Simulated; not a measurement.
A self-consistent single point of CdSe (P3m1, 4 atoms in the cell) with the unnamed code.

Level of theory: PBEsol, default PAW files made with PBE (plane waves; the unnamed code).

The change in words: lattice scaled by 0.98; kpoints.mp_grid.grid: 7 7 4 → 12 12 6. Reference geometry:
```
CdSe
1.0
    2.14355    -3.71274     0.00000
    2.14355     3.71274     0.00000
    0.00000     0.00000     6.98897
Cd Se
2 2
Cartesian
  2.14355  -1.23758   3.54448
  2.14355   1.23758   0.00000
  2.14355  -1.23758   6.12234
  2.14355   1.23758   2.62785
```

Reference input (self-consistent single point, DFT, PBEsol, plane waves, default PAW files made with PBE): basis.ecutwfc = 420 eV; kpoints.mp_grid.grid = 7 7 4; hamiltonian.xc = pbesol; hamiltonian.pseudopotentials = {kind: paw} (the program's default PAW files); scf.occupations.method = fermi_dirac; scf.occupations.width = 0.05 eV. This run's input differs from it in these lines:

Unnamed-code input:
```diff
@@ -3,5 +3,5 @@
   lattice:
-    - [2.14355000, -3.71273800, 0.00000000]
-    - [2.14355000, 3.71273800, 0.00000000]
-    - [0.00000000, 0.00000000, 6.98897000]
+    - [2.10067900, -3.63848300, 0.00000000]
+    - [2.10067900, 3.63848300, 0.00000000]
+    - [0.00000000, 0.00000000, 6.84919100]
   atoms:
@@ -15,3 +15,3 @@
   mp_grid:
-    grid: [7, 7, 4]
+    grid: [12, 12, 6]
 hamiltonian:
```

Log, with long lists cut:

```
SCF iter   1: F=—  HF=-27218.712697 eV  |F-HF|=—  |Δ(HF+E_count)|=         —  Δρ=4.24e-3  dr2=2.14e-2  ethr=1.77e-3  ⟨swp⟩=6.4  Hψ=16173  notcnv=0  defer=55
all-band conjugate gradients solve this SCF's bands
preconditioner: auto → Resta (q_TF=auto, 2.563 Å⁻¹)
SCF iter   2: F=—  HF=-27218.707404 eV  |F-HF|=—  |Δ(HF+E_count)|=   5.29e-3  Δρ=1.63e-3  dr2=4.06e-3  ethr=2.97e-5  ⟨swp⟩=2.0  Hψ=7311  notcnv=0  defer=255
   [... lines left out ...]
SCF iter   4: F=—  HF=-27218.706710 eV  |F-HF|=—  |Δ(HF+E_count)|=   8.21e-5  Δρ=1.91e-4  dr2=4.87e-5  ethr=6.80e-7  ⟨swp⟩=2.0  Hψ=5916  notcnv=0  defer=255
SCF iter   5: F=—  HF=-27218.706764 eV  |F-HF|=—  |Δ(HF+E_count)|=   5.45e-5  Δρ=8.53e-5  dr2=1.04e-5  ethr=6.76e-8  ⟨swp⟩=2.0  Hψ=6909  notcnv=0  defer=255
SCF iter   6: F=—  HF=-27218.706772 eV  |F-HF|=—  |Δ(HF+E_count)|=   7.82e-6  Δρ=2.92e-5  dr2=8.67e-7  ethr=1.44e-8  ⟨swp⟩=2.0  Hψ=6911  notcnv=0  defer=255
SCF iter   7: F=-27218.706774 eV  HF=-27218.706774 eV  |F-HF|=3.16e-8  |Δ(HF+E_count)|=   1.92e-6  Δρ=6.80e-6  dr2=6.43e-8  ethr=1.39e-10  ⟨swp⟩=7.7  Hψ=21894  notcnv=0
SCF 1 converged in 7 iterations: F = -27218.706774 eV  dr2 = 6.43e-8
Free energy (F): -27218.706774 eV
Internal energy: -27218.706768 eV  (E = F + TS)
E sigma→0 (E₀):  -27218.706771 eV
Entropy (-TS):   -0.000006 eV (-0.002 meV/atom)
Fermi energy:    8.826677 eV
--- Forces (eV/Å), atoms counted from 1 ---
  atom   1  Cd    -0.00000000    -0.00000000    -0.38610157
  atom   2  Cd     0.00000000     0.00000000     0.07646940
  atom   3  Se    -0.00000000    -0.00000000     0.25733421
  atom   4  Se     0.00000000     0.00000000     0.05234416
--- Stress (GPa, compression-positive) ---
        4.016263       0.000000      -0.000000
        0.000000       4.016263       0.000000
       -0.000000       0.000000       5.328730
  P = ⅓ Tr σ = 4.4538 GPa (44.538 kbar)
  The stress holds the Pulay correction. Without it, at fixed plane waves, as pw.x and ABINIT print it: P = 4.4269 GPa
```

The run converged in 7 iterations. Against the reference run the free energy rises by 24.3 meV/atom, the pressure goes from 0.64 to 4.45 GPa, the largest force goes from 0.332 to 0.386 eV/Å and the gap on the mesh goes from 0.547 to 0.676 eV.

The starting cell has typed, rounded lattice constants, without a prior relaxation at this level. Its lattice was rescaled by up to half a per cent. One atom was moved a little off its site on purpose. For this run, on top of that: lattice scaled by 0.98. With a pressure of about 4 GPa the cell is away from its equilibrium volume at this level. The unnamed code's pressure includes its estimate of the finite-basis (Pulay) stress.
